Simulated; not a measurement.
The reference is ZrZn$_{2}$ in the cubic Laves (MgCu2 type) structure (space group Fd-3m, No. 227; a = 7.279 Å).

Level of theory: DFT with PBEsol, PAW potentials and a 420 eV plane-wave cutoff, no spin-orbit coupling.

Before the change:

The pressure is 0.0 GPa and the band gap is zero.

The change: every lattice vector is shortened by 0.38 %, atoms relaxed at fixed cell.

Predict the new energy relative to the base, pressure and band gap.

The energy grows by 0.8 meV/atom; the pressure goes from zero to 1.4 GPa; the band gap is still zero.

The cells carry an imposed strain or load. No phonon test of stability was made. The final runs are not spin-polarised.
